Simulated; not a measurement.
Consider CaSe in the rock salt structure (space group Fm-3m, No. 225; a = 5.9579 Å). Axes: x, y, z lie along the cube axes.

All numbers come from plane-wave PAW DFT at the PBE level (unnamed code 420 eV), without spin-orbit coupling.

The change: the cell is stretched by 1.50 % along z with no lateral relaxation; the atoms relax in the strained cell.

Problem. Predict the stress tensor and what it implies for the stiffness.

Solution. Stress of the strained cell less that of the base (GPa, compression positive):
```
  -0.29    0.00    0.00
   0.00   -0.29    0.00
   0.00    0.00   -1.43
```

Then −Δσ_ii/ε with ε = 0.0150 gives secant stiffness values (nonlinear terms included at this strain): C33 ≈ 95 GPa, C13 ≈ 19 GPa and C23 ≈ 19 GPa.

No phonon test of stability was made.
